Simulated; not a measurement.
**Equilibrium lattice constant a of ZnS (P3m1, No. 156, 20 atoms in the cell; start mp-557308; a measured phase of this formula has another space group) at several levels of theory**

No measured value is used here.

```
level (code)           value (Å)
---------------------  ---------
LDA               3.744
PBE                 [?]
PBEsol            3.786
PBE-D3(BJ)          [?]
r²SCAN            3.810
r²SCAN+rVV10      3.795
```

Question: Fill in the missing entries.

Answer: 
- PBE, value (Å): 3.848
- PBE-D3(BJ), value (Å): 3.800

PBE, PBE-D3(BJ): the relaxation could not lower the start's symmetry, so the cell can be a saddle point above a distorted one. Cutoffs differ between the levels. The program's density-functional and Hartree–Fock values are scalar-relativistic unless marked +SOC, with PAW data made under PBE.

A start named mp-… is a Materials Project structure, which need not be a measured phase.
